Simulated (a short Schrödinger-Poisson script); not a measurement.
MOS inversion layer, ZrO2 on p-type Si(100)

Structure: MOS inversion layer, ZrO2 on p-type Si(100), at 300 K.

```
layer  material  thickness (nm)  Na (cm⁻³)
-----  --------  --------------  ---------
1          ZrO2             9.1          -
2            Si            1300     1.1e17
```

The device is made up for the run: typed textbook-type constants, with dimensions and the other settings drawn at random. ZrO2: permittivity 25, conduction-band edge (eV) 1.45, gap (eV) 5.7, electron mass (mₑ) 0.3. Si: permittivity 11.7, conduction-band edge (eV) 0, gap (eV) 1.124, Nv at 300 K (cm⁻³) 3.1e19.

Channel valleys (confinement mass, in-plane density-of-states mass, number): Δ2 0.916, 0.19, 2; Δ4 0.19, 0.417, 4. At the gate the conduction-band edge of layer 1 lies 1.88 eV − eVg above the Fermi level of the channel; the field vanishes at the back. Gaps are held at their typed values at every temperature. Mesh 0.03 nm at interfaces.

Solved with a short Schrödinger-Poisson script written for these runs: 1D Poisson equation in equilibrium, electrons quantum, Hartree (BenDaniel-Duke, 12 states a valley, the channel's in-plane mass for all, wave functions ending at the dielectric), parabolic valleys, classical holes, full ionisation, no traps, pinning or gate leakage.

```csv
Vg (V),electrons (cm⁻²),C (μF/cm²),Δ2 E0 (meV),Δ2 E1 (meV),Δ4 E0 (meV),Δ4 E1 (meV)
0.2,2.00e7,0.112,342.5,378.3,375.5,434.7
0.25,1.18e8,0.109,295.9,332.6,329.7,390.5
0.3,6.99e8,0.109,249.3,286.8,283.9,346.1
0.35,4.12e9,0.124,202.8,241.2,238.2,301.8
0.4,2.31e10,0.215,157.5,196.9,193.8,258.9
0.45,1.05e11,0.512,117.6,158.3,155.2,221.8
0.5,3.09e11,0.904,88.0,131.0,127.8,196.2
0.55,6.28e11,1.18,67.7,113.6,110.4,180.7
0.6,1.02e12,1.35,53.0,102.1,98.9,171.1
0.65,1.46e12,1.47,41.6,94.0,90.8,164.7
0.7,1.93e12,1.55,32.3,87.8,84.6,160.1
0.75,2.42e12,1.61,24.3,83.0,79.8,156.7
0.8,2.93e12,1.66,17.4,79.0,75.8,154.0
0.85,3.45e12,1.70,11.1,75.7,72.5,151.9
0.9,3.99e12,1.73,5.5,72.8,69.6,150.1
0.95,4.53e12,1.76,0.2,70.2,67.1,148.6
1,5.08e12,1.78,-4.7,67.9,64.8,147.4
1.05,5.64e12,1.80,-9.3,65.9,62.8,146.3
1.1,6.20e12,1.81,-13.7,64.0,60.9,145.3
1.15,6.77e12,1.83,-17.9,62.3,59.2,144.4
1.2,7.34e12,1.84,-22.0,60.6,57.6,143.6
```

Subbands count from the Fermi level.
